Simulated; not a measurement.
## A computed series for PbO2: response to strain

Base system: PbO$_{2}$ in the rutile structure (space group P4_2/mnm, No. 136; a = 4.9983 Å, c = 3.4115 Å).

Strains are applied to the cell and any free atomic positions relax.

Calculations: PBEsol (PAW, spin-orbit coupling left out).

Notes on the quantities. energy relative to the base: free energy F.

| isotropic strain (%) | energy relative to the base (meV/atom) |
|---|---|
| -3 | 55.8 |
| -2.4 | 34.8 |
| -1.8 | 19.1 |
| -1.2 | ? |
| -0.6 | 2.1 |
| 0 | 0.0 |

**Question.** Fit ΔE = Aε² + Bε³ (ε in %) to the rows shown and predict the withheld row.

**Answer.** Least squares on the printed values gives A = 5.44 and B = -0.25 meV/atom (largest residual 0.1 meV/atom); this predicts 8.3 meV/atom, and the run gives 8.3 meV/atom, in agreement.

A case with no gap was solved on a k-mesh chosen for an insulator, which is coarse for it. No phonon test of stability was made. The final runs are not spin-polarised.
